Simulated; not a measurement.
# Band offsets of MgS against CdS

Offsets in eV, MgS less CdS, by the potential line-up in superlattices of n layers of CdS and m of MgS; lattices are PBE's; HSE06 edges stand on the PBE line-up; where a layer carries a field, the mean of both interfaces. Materials are held in the type named, stable or not.

Methods: PBE (plane waves to 420 eV, PAW); HSE06 (plane waves to 420 eV, PAW). Geometries and values that name no level are of the first. No spin–orbit coupling; PBE gaps are too small against experiment. HSE06 ran on meshes of its own (6×6×3, 5×3×3); its edges and gaps are taken over the mesh and over extra points off it, mostly where PBE has its edges.

```tsv
type and plane	in-plane lattice	n/m	interfaces	ΔEv PBE	ΔEc PBE	ΔEv HSE06	ΔEc HSE06
(1) wurtzite (0001)	CdS	6/6	plain	-0.32	–	-0.38	–
(2) wurtzite (0001)	MgS	6/6	plain	-0.80	–	-0.88	–
(3) wurtzite (10-10)	CdS	4/4	plain	…	–	…	–
(4) wurtzite (10-10)	MgS	4/4	plain	-0.85	–	-0.92	–
```

**Question.** Fill in the missing entries.

**Answer.** 
- (3) wurtzite (10-10), ΔEv PBE: -0.55
- (3) wurtzite (10-10), ΔEv HSE06: -0.62
